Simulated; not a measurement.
The reference is ScBi in the rock salt structure (space group Fm-3m, No. 225; a = 5.940 Å; a cell from a computed database, its experimental status unchecked; relaxed with 0.1 eV smearing). Axes: x, y, z lie along the cube axes.

Perturbation: a pure shear with ε_yz = ε_zy = 0.0072, atoms relaxed at fixed cell.

Levels (PAW): PBEsol (420 eV, without spin-orbit coupling); PBEsol+SOC (420 eV, with spin-orbit coupling).

The geometry is relaxed with PBEsol.

```
Property          Result
---------------  -------
PBEsol pressure  0.0 GPa
```

What does PBEsol+SOC give at this geometry for the pressure?

The pressure goes from zero to -0.3 GPa.

Single points use the geometry relaxed with PBEsol. Differences between runs with and without spin-orbit coupling are approximate. The cells carry an imposed strain or load. Whether these cells are dynamically stable was not tested. The runs without spin-orbit coupling are not spin-polarised.
